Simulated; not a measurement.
GaN under a change: tensor shear ε_xy = +0.58 %

Take GaN in the wurtzite structure (space group P6_3mc, No. 186; a = 3.219 Å, c = 5.244 Å) as the base. Axes: x lies along a and z along c of the hexagonal cell.

Modification: a pure shear with ε_xy = ε_yx = 0.0058, atoms relaxed at fixed cell.

Computed with PBE/PAW, scalar-relativistic without spin-orbit coupling, earlier PAW set. Settings: 12×12×6 k-points, 0.05 eV Fermi–Dirac smearing.

```tsv
quantity	base	changed	shift
volume per atom	11.76 Å³	11.76 Å³	0.00 Å³
shortest interatomic distance	1.967 Å	1.965 Å	-0.002 Å
energy relative to the base (free energy F)	0 meV/atom	+0.5 meV/atom	+0.5 meV/atom
pressure (mean of the normal stresses, compression positive)	0.0 kbar	0.0 kbar	0.0 kbar
band gap	1.71 eV	1.68 eV	-0.03 eV
gap character	direct at Γ	direct at Γ	–
electron mass (principal values)	0.14, 0.16, 0.16 mₑ (at Γ)	0.14, 0.16, 0.16 mₑ (at Γ)	–
hole mass (principal values)	–	0.15, 1.4, 1.8 mₑ (at Γ)	–
valence-band top at Γ (three highest levels, from the VBM)	0.00, 0.00, -0.04 eV	0.00, -0.06, -0.07 eV	–
stress (xx, yy, zz, yz, xz, xy; compression positive)	–	(-0.01, 0.02, 0.00, 0.00, 0.00, -1.22) GPa	–
```

Final structure:

```xyz
4
Lattice="3.2186 0.0187 0.0000 -1.5931 2.7781 0.0000 0.0000 0.0000 5.2435" Properties=species:S:1:pos:R:3 pbc="T T T"
Ga     1.6164     0.9385     0.0050
Ga     0.0091     1.8583     2.6268
N      1.6208     0.9384     3.2732
N      0.0046     1.8583     0.6515
```

The cells carry an imposed strain or load. Effective masses come from finite differences of ±0.01 Å⁻¹. No phonon test of stability was made. Labels are those of the standard path for the cell's own space group.
